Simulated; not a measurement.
Hypothetical P4/nmm BeS: pressure series

Take BeS (space group P4/nmm, No. 129; a = 3.452 Å, c = 5.621 Å; a hypothetical phase, not in the database extracts checked; layered, stacked along the Cartesian z axis) as the base.

Cell and atoms are relaxed at each pressure.

Level of theory: PBEsol/PAW, spin-orbit coupling left out.

Notes on the quantities. electron mass: principal values.

| change | c/a ratio | lattice parameter a | band gap | width of the top valence band | electron mass |
|---|---|---|---|---|---|
| base | 1.628 | 3.452 Å | 3.39 eV | 2.63 eV | – |
| pressure 0.3 GPa | 1.577 | 3.448 Å | 3.28 eV | 2.71 eV | 0.41, 0.41, 2.4 mₑ (at Γ) |
| pressure 0.7 GPa | 1.540 | 3.443 Å | 3.18 eV | 2.80 eV | 0.40, 0.40, 1.7 mₑ (at Γ) |
| pressure 1.5 GPa | 1.496 | 3.433 Å | 2.96 eV | 2.99 eV | 0.39, 0.39, 1.3 mₑ (at Γ) |
| pressure 3 GPa | 1.450 | 3.416 Å | 2.62 eV | 3.32 eV | 0.36, 0.36, 0.97 mₑ (at Γ) |
| pressure 5 GPa | 1.414 | 3.396 Å | 2.28 eV | 3.65 eV | 0.33, 0.33, 0.79 mₑ (at Γ) |
| pressure 7.5 GPa | 1.385 | 3.374 Å | 1.97 eV | 3.98 eV | 0.30, 0.30, 0.68 mₑ (at Γ) |
| pressure 10 GPa | 1.365 | 3.353 Å | 1.73 eV | 4.24 eV | 0.28, 0.28, 0.64 mₑ (at Γ) |

Load acts through the strain it causes; cell and atoms are relaxed under it. Masses are band curvatures over ±0.01 Å⁻¹ around the edge. Whether these cells are dynamically stable was not tested. No other phases were tried under pressure. The base started in Pnma and relaxed to P4/nmm at this level. No dispersion term is included in the PBEsol runs.
